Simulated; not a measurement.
The structure below was relaxed with PBEsol (PAW, no SOC), at pressure 4.5 GPa.

```
CELL_PARAMETERS angstrom
      3.72591     0.00000     0.00000
      0.00000     3.72591     0.00000
      0.00000     0.00000     3.72591
ATOMIC_POSITIONS crystal
  N  0.00000 0.00000 0.00000
  Cu 0.50000 0.00000 0.00000
  Cu 0.00000 0.00000 0.50000
  Cu 0.00000 0.50000 0.00000
```

Question: Find the space group and the Wyckoff positions.

Answer: Space group Pm-3m (No. 221); a = b = c = 3.726 Å, α = β = γ = 90.00°

```csv
atom,site,symmetry,x,y,z
N,1a,m-3m,0.0000,0.0000,0.0000
Cu,3d,4/mm.m,0.0000,0.0000,0.5000
```

Question: Describe the coordination.

Answer: The crystal has 4 atoms in its conventional cell. Conventional cell: a = b = c = 3.726 Å, α = β = γ = 90.00°. N is coordinated by 6 Cu at 1.863 Å (octahedral). Cu has 2 N at 1.863 Å and 8 Cu at 2.635 Å. (Neighbours: up to the widest gap in distance over summed covalent radii, below 1.35, at either atom; far metal-metal contacts left out.)

Load acts through the strain it causes; cell and atoms are relaxed under it. Stability against distortions was not tested. The final runs are not spin-polarised. The cell was made from Cu3N (space group Pm-3m, No. 221) by this change: pressure 4.5 GPa.
